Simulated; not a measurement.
# ZrN: response to strain

The parent structure is ZrN in the rock salt structure (space group Fm-3m, No. 225; relaxed with 0.1 eV smearing).

```
CELL_PARAMETERS angstrom
      0.00000     2.29778     2.29778
      2.29778     0.00000     2.29778
      2.29778     2.29778     0.00000
ATOMIC_POSITIONS crystal
  N  0.00000 0.00000 0.00000
  Zr 0.50000 0.50000 0.50000
```

Cartesian axes are those of the cell as printed.

Strains are applied to the cell and any free atomic positions relax; under biaxial strain the out-of-plane vector relaxes too.

Method: DFT with PBE, PAW potentials and a 420 eV plane-wave cutoff, no spin-orbit coupling, earlier PAW set.

Notes on the quantities. pressure: mean of the normal stresses, compression positive; energy relative to the base: free energy F.

| case | volume per atom | pressure | energy relative to the base |
|---|---|---|---|
| base | 12.13 Å³ | 0.0 GPa | 0 meV/atom |
| biaxial strain +1.17 %, plane normal [001], relaxed out of plane | 12.36 Å³ | -4.3 GPa | +5.9 meV/atom |
| biaxial strain +0.86 %, plane normal [110], relaxed out of plane | 12.27 Å³ | -2.7 GPa | +2.7 meV/atom |
| biaxial strain +3.75 %, plane normal [110], relaxed out of plane | 12.75 Å³ | -10.6 GPa | +48 meV/atom |
| uniaxial strain ε_xx = −1.83 % | 11.91 Å³ | 5.0 GPa | +7.2 meV/atom |
| uniaxial strain ε_xx = +2.53 % | 12.44 Å³ | -5.6 GPa | +12 meV/atom |
| uniaxial strain ε_zz = +5.96 % | 12.85 Å³ | -11.1 GPa | +56 meV/atom |
| tensor shear ε_xz = −1.80 % | 12.13 Å³ | 0.1 GPa | +5.9 meV/atom |
| tensor shear ε_xy = +2.93 % | 12.12 Å³ | 0.2 GPa | +16 meV/atom |
| tensor shear ε_yz = −0.89 % | 12.13 Å³ | 0.0 GPa | +1.5 meV/atom |

A biaxial case was relaxed in a doubled cell and then solved in the primitive one. Stability against distortions was not tested. The final runs are not spin-polarised. An odd electron count without spin: ZrN.
